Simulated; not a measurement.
free sheet of monolayer 1H WTe2 [a metastable form]: Te40W20, 3 atomic planes, area 219 Å², cell height 16.6 Å with vacuum; both faces free, started from the relaxed sheet, in-plane cell fixed at 1.000 times the relaxed lattice. Computed with PBE, large-core Te (plane waves, PAW). Mean temperature 308 K, 12.0 ps sampled after 6.1 ps of Langevin dynamics; k-points: Γ only; no spin polarisation or spin-orbit coupling.

A denser in-plane k-mesh moves the forces of one frame by 0.02 eV/Å rms. Bonds are counted up to Te-W 3.15 Å; heights count from the centre of mass. The in-plane rms motion is per axis.

| plane (from the bottom) | atoms | start height (Å) | mean height (Å) | spread of site heights (Å) | rms motion, normal (Å) | rms motion, in plane (Å) | in-plane shift from the start (Å) | coordination |
|---|---|---|---|---|---|---|---|---|
| 1 | Te20 | -1.81 | -1.82 | 0.00 | 0.08 | 0.08 | 0.00 | 3.0 |
| 2 | W20 | 0.00 | … | … | … | … | … | … |
| 3 | Te20 | 1.81 | … | … | … | … | … | … |

**Question.** Complete the blanks.

**Answer.** 
- 3, mean height (Å): 1.82
- 3, spread of site heights (Å): 0.00
- 3, rms motion, normal (Å): 0.08
- 3, rms motion, in plane (Å): 0.08
- 3, in-plane shift from the start (Å): 0.00
- 3, coordination: 3.0
- 2, mean height (Å): 0.00
- 2, spread of site heights (Å): 0.00
- 2, rms motion, normal (Å): 0.07
- 2, rms motion, in plane (Å): 0.07
- 2, in-plane shift from the start (Å): 0.00
- 2, coordination: 6.0
